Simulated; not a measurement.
Rutile FeF₂

These are RPBE (plane waves, PAW) values and carry that method's errors.

Numerical settings: plane-wave cutoff 520 eV, 12×12×16 k mesh (along the axes of the cell as run), Fermi–Dirac smearing 0.05 eV, spin-polarised with parallel moments, scalar-relativistic PAW data made under PBE.

Cell: relaxed at this level.

```json
{
  "volume_per_atom": "13.26 Å³/atom",
  "bulk_modulus": "80.9 GPa",
  "band_gap": "0.40 eV (on the SCF k mesh)",
  "direct gap at Γ": "0.84 eV",
  "lattice_parameter_a": "4.821 Å",
  "lattice_parameter_c": "3.422 Å",
  "pressure derivative B′ of the bulk modulus": "4.9"
}
```

Measured, for comparison: band gap 3.4 eV (temperature not stated, not corrected to a static lattice; as tabulated in Kim et al. (2020), doi:10.1038/s41597-020-00723-8). Computed (rounded) less measured: band gap -3.00 eV.

Note: the magnetic order was assumed, not searched for or taken from measurement; the relaxation could not lower the start's symmetry, so the cell can be a saddle point above a distorted one; the volume lies 9 % above that of the published cell; without U or exact exchange, gaps and moments of open d shells tend to come out too small; the bulk modulus comes from volumes at which shape and atoms were relaxed.

The computed numbers hold no vibrational or temperature effects.

The program is a first-principles code.
